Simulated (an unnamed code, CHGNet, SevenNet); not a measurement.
## Ladder of methods for the elastic constant C33 of white tin (β-Sn)

Reference value: 95.5 GPa (measured, temperature not stated, no zero-point or thermal correction; as tabulated in Blaschke (2018), arXiv:1804.01586).

**Question.** What do CHGNet-r²SCAN, SevenNet-l3i5, LDA, PBE, PBEsol give, and how far is each from the reference?

**Answer.** 
```
level (code)     value (GPa)  cell (Å³/atom)  difference (%)
---------------  -----------  --------------  --------------
CHGNet-r²SCAN           20.1           33.01             -79
SevenNet-l3i5           66.5           28.37             -30
LDA (unnamed code)             102           26.17            +6.8
PBE (unnamed code)            81.1           28.41           -15.1
PBEsol (unnamed code)         96.9           26.88            +1.5
```

The reference's temperature isn't stated, so close values are not ranked against it. Off by more than 25 %, or 35 % on the side where a correction would as a rule narrow the miss (bounds picked here): CHGNet-r²SCAN (-79 %), SevenNet-l3i5 (-30 %).

The measured value isn't corrected to a static lattice, so vibrations enter the comparison. A static lattice is as a rule stiffer than a warm one, by over a tenth in soft solids.  Each level is taken at its own relaxed cell. Under CHGNet-r²SCAN that cell left the shape of white tin: c grew nearly as long as a, while in the other rows it is little more than half of a. Its value thus belongs to another, distorted structure, and its miss is first one of structure, not of stiffness. The unnamed code's density-functional and Hartree–Fock values are scalar-relativistic unless marked +SOC, with PAW data made under PBE.

Machine-learned potentials (CHGNet-r²SCAN, SevenNet-l3i5) are trained on DFT data: a solid inside that data is no test of them.

Differences are worked out from the printed values.

The unnamed code is an electronic-structure program.
